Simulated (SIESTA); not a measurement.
Band structure of a sheet of ZrSe2 (3 atoms in the cell).

```
ZrSe2
1.0
    3.73673     0.00000     0.00000
   -1.86837     3.23611     0.00000
    0.00000     0.00000    17.09987
Zr Se
1 2
Cartesian
  0.00000   0.00000   8.54993
  0.00000   2.15741  10.09987
  1.86837   1.07870   7.00000
```

Computed with GGA PBE, numerical atomic orbitals DZP, PseudoDojo PBE standard norm-conserving potentials (rewritten from UPF to PSML) in SIESTA.

Settings: XC.functional = GGA; XC.authors = PBE; potentials = PseudoDojo PBE standard; PAO.BasisSize = DZP; PAO.EnergyShift = 0.01 Ry; MeshCutoff = 300 Ry; kgrid.MonkhorstPack = 7 7 1; OccupationFunction = MP; OccupationMPOrder = 0; ElectronicTemperature = 136 meV; MaxSCFIterations = 150; SCF.Mixer.Method = Pulay; SCF.Mixer.Weight = 0.2; SCF.Mixer.History = 6.

The starting cell was generated: these elements placed on a structure prototype, without a prior relaxation; it need not be a known phase or ordering of this composition. Its lattice was rescaled in the plane by a random factor within 2.5 % of one. Values carry the incompleteness of an atom-centred basis.

Predict the gap along the standard path and the places of the band edges.

The gap along the path is 0.41 eV, from Γ to M; the smallest direct gap on it is 0.97 eV.

Levels in eV from the top of the valence band on the path, bands 19 to 23:
```json
[
 {"point": "Γ", "19": "-2.85", "20": "-1.14", "21": "0.00", "22": "0.00", "23": "0.97"},
 {"point": "M", "19": "-2.76", "20": "-2.75", "21": "-1.57", "22": "-1.16", "23": "0.41"},
 {"point": "K", "19": "-3.68", "20": "-2.26", "21": "-2.26", "22": "-2.14", "23": "1.74"}
]
```

Higher empty bands are left out: an atom-centred basis made for the valence describes them poorly.
